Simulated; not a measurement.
A working input for Eu (Im-3m, 1 atom in the cell) (DFT, revPBE, plane waves, PAW files made with PBE):

Input:
```yaml
crystal:
  lattice:
    - [-2.208797, 2.208797, 2.208797]
    - [2.208797, -2.208797, 2.208797]
    - [2.208797, 2.208797, -2.208797]
  atoms:
    - { symbol: Eu, position: [0.000000, 0.000000, 0.000000], spin: 7.0 }
kpoints:
  mp_grid:
    grid: [11, 11, 11]
hamiltonian:
  xc: revpbe
  pseudopotentials:
    paw: { folder: ./paw }
    kind: paw
magnetization:
  spin_polarized: true
scf:
  occupations:
    method: gaussian
    width: 0.01 Ry
output:
  forces: true
  eigenvalues: true
  stress: true
```

The run converged in 12 iterations: free energy E − TS (on the zero of these files) -8774.6527 eV; Fermi level (on the code's own zero) 8.84 eV; pressure 0.63 GPa; size of the cell's spin moment 7.30 μB. Each of these slips is then made, one at a time:

(1)
```diff
-    - { symbol: Eu, position: [0.000000, 0.000000, 0.000000], spin: 7.0 }
+    - { symbol: Eu, position: [0.000000, 0.000000, 0.000000] }
```

(2)
```diff
-    width: 0.01 Ry
+    width: 0.1 Ry
```

Q: Predict the outcome of each change.

A: 
(1) A spin-polarised run without starting moments. The run converged in 12 iterations, and against the sound input the free energy hardly moves (within 1 meV/atom), the pressure stays at 0.63 GPa and the size of the net moment stays at 7.30 μB/atom.

(2) A smearing width that is far too large. The run converged in 11 iterations without an error; against the sound input the free energy falls by 1.06 eV/atom, the pressure hardly changes (0.63 to 0.71 GPa) and the size of the net moment goes from 7.30 to 7.18 μB/atom.

The starting cell comes from a database of computed structures (which also holds hypothetical and non-ambient phases and stackings), without a prior relaxation at this level. Its lattice was rescaled by a random factor within 2.5 % of one. With one magnetic atom in the cell only a parallel order is possible. With U or open f shells several self-consistent states can exist. The f electrons are in the valence without U or exact exchange, which can misplace them near the Fermi level. Spin-orbit terms, which matter for f shells, are left out. The program's pressure includes its estimate of the finite-basis (Pulay) stress.

Left out of this page: 3 runs of the series with a known weakness of the program.
